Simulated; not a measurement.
Band-edge transport in semiconductors and insulators: La2O3 (P-3m1) under several functionals (unnamed code without spin-orbit coupling). The PBE cell:

```xyz
5
Lattice="3.9404 0.0000 0.0000 -1.9702 3.4125 0.0000 0.0000 0.0000 6.1880" Properties=species:S:1:pos:R:3 pbc="T T T"
La     1.9702     1.1375     4.6572
La     0.0000     2.2750     1.5308
O      1.9702     1.1375     2.1950
O      0.0000     2.2750     3.9930
O      0.0000     0.0000     0.0000
```

| Functional | cell relaxed with | volume (Å³/atom) | band gap | electron conductivity mass | hole conductivity mass | Seebeck coefficient, n-type 1e19 cm⁻³ |
|---|---|---|---|---|---|---|
| PBE | PBE | 16.64 | 3.83 eV | 1.80 mₑ | 2.6 mₑ | -504 μV/K |
| PBEsol | PBEsol | 15.96 | 3.77 eV | 1.69 mₑ | 2.2 mₑ | -495 μV/K |
| r2SCAN | PBEsol | 15.96 | 4.23 eV | 1.59 mₑ | 2.2 mₑ | -440 μV/K |

For the band gap, PBE gives 3.83 eV and r2SCAN 4.23 eV: PBE lies 9 % below.

Masses are for dilute carriers at 300 K, harmonic means over directions unless an axis is named. Seebeck coefficients are for the stated density at 300 K, with one relaxation time for all states and whether or not that doping can be reached. Spin-orbit coupling is left out.
